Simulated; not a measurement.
A geometry from early in the relaxation of the (10-12) surface of MoP in its 1x1 cell (cut with top plane Mo, bottom plane P), outermost plane spacing 0.93 Å in the ideal cut.

```
CELL_PARAMETERS angstrom
      3.24227     0.00000     0.00000
      0.00000     6.45998     0.00000
      0.00000     0.00000    27.00000
ATOMIC_POSITIONS crystal
  P  0.00000 0.38478 0.30342
  Mo 0.50000 0.61451 0.34055
  P  0.50000 0.99322 0.35364
  Mo 0.00000 0.24208 0.38729
  P  0.00000 0.61826 0.40601
  Mo 0.50000 0.86715 0.44025
  P  0.50000 0.23989 0.45673
  Mo 0.00000 0.48718 0.49155
  P  0.00000 0.86206 0.50886
  Mo 0.50000 0.11073 0.54296
  P  0.50000 0.48439 0.56096
  Mo 0.00000 0.73542 0.59510
  P  0.00000 0.11361 0.61173
  Mo 0.50000 0.35055 0.64531
  P  0.50000 0.72231 0.66567
  Mo 0.00000 0.98342 0.68998
```

Model: 16-atom slab, Mo8P8, 10.6 Å thick at the start, 12x6x1 mesh, Fermi-Dirac 0.1 eV, dipole correction, one frame; symmetry of the start imposed; no spin, no spin-orbit, no U.

Problem. Which of the free atoms feel forces over three tenths of the largest in PBE run with an electronic-structure code, and what are they?

Solution. 

```tsv
atom	Fx (eV/Å)	Fy	Fz
Mo12	0.00	-0.26	-0.65
P15	0.00	-0.10	0.55
Mo14	0.00	-0.35	-0.25
P13	0.00	0.38	0.12
Mo16	0.00	0.34	-0.18
P11	0.00	0.16	0.24
P1	0.00	0.24	0.13
Mo4	0.00	-0.18	-0.12
```
